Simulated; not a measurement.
The parent structure is P (space group Cmce, No. 64; layered, stacked along the Cartesian y axis; relaxed with 0.1 eV smearing).

```xyz
4
Lattice="1.6755 -4.9438 0.0000 1.6755 4.9438 0.0000 0.0000 0.0000 3.8192" Properties=species:S:1:pos:R:3 pbc="T T T"
P      1.6755    -3.8427     0.2150
P      1.6755     3.8427     3.6042
P      1.6755     1.1011     1.6946
P      1.6755    -1.1011     2.1246
```

Cartesian axes are those of the cell as printed. This is the black phosphorus structure, but at this level it relaxes to a metal with a cell much shorter along z than the measured one, whereas real black phosphorus is a semiconductor at ambient pressure. The stresses and stiffnesses are those of this contracted metallic cell.

Computed with PBEsol-D3(BJ), PAW, 420 eV (no spin-orbit coupling), earlier PAW set.

The change: the cell is compressed by 1.34 % along y with no lateral relaxation; the atoms relax in the strained cell.

Predict the stress tensor and what it implies for the stiffness.

Stress of the strained cell less that of the base (GPa, compression positive):
```
    0.4     0.0     0.0
    0.0     1.6     0.0
    0.0     0.0     0.1
```

Then −Δσ_ii/ε with ε = -0.0134 gives secant stiffness values (nonlinear terms included at this strain): C22 ≈ 118 GPa and C12 ≈ 31 GPa.

Stability against distortions was not tested.
